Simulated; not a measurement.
Surface: Si(100) 2x1 dimer surface, one row of 4 dimers, 5 layers, bottom layer H-capped and fixed, every top atom capped by H; cell 7.7 x 15.3 Å; one H replaced by OH; about 5 Å thick over the host's atoms, 24 atoms held; the lower dihydride is canted and the layers over it are shifted sideways by a few tenths of an Å, alike in all states. Level of theory: PBE-D3(BJ) (plane waves to 420 eV, PAW). k mesh 2 x 1 x 1. The slab states were run without spin polarisation. A thicker slab, a larger cell or a denser mesh can move such energies by a tenth of an eV or more. Energies are static: no zero-point or thermal part. Each state was relaxed from one prepared geometry.

One H2O a cell is brought to the surface left by an earlier step (SiH2Cl2 exchanges a ligand with a surface O-H group and HCl forms), after HCl has left. Relaxed result near the molecule:

| atom | x (Å) | y (Å) | z (Å) |
|---|---|---|---|
| H(30) | 8.822 | 4.414 | 9.025 |
| H(31) | 4.612 | 4.446 | 9.021 |
| Si(32) | 9.317 | 8.323 | 7.567 |
| Si(34) | 4.057 | 8.309 | 7.565 |
| H(60) | 8.820 | 8.376 | 8.985 |
| O(63) | 4.664 | 8.293 | 9.157 |
| Si(a0) | 3.916 | 8.400 | 10.619 |
| Cl(a1) | 2.799 | 6.695 | 10.979 |
| H(a3) | 4.973 | 8.469 | 11.657 |
| H(a4) | 2.984 | 9.557 | 10.651 |
| O(b0) | 6.783 | 6.307 | 9.179 |
| H(b1) | 7.616 | 6.623 | 9.564 |
| H(b2) | 6.177 | 7.071 | 9.244 |

Question: What is the adsorption energy against the free H2O and the slab before, and how much of it is dispersion?

Answer: -0.33 eV (negative: bound); the D3 term gives -0.23 eV of it. Its closest contacts to the rest of the cell: H(b2)...O(63) 1.95 Å, H(b1)...H(60) 2.20 Å, H(b1)...H(30) 2.57 Å.
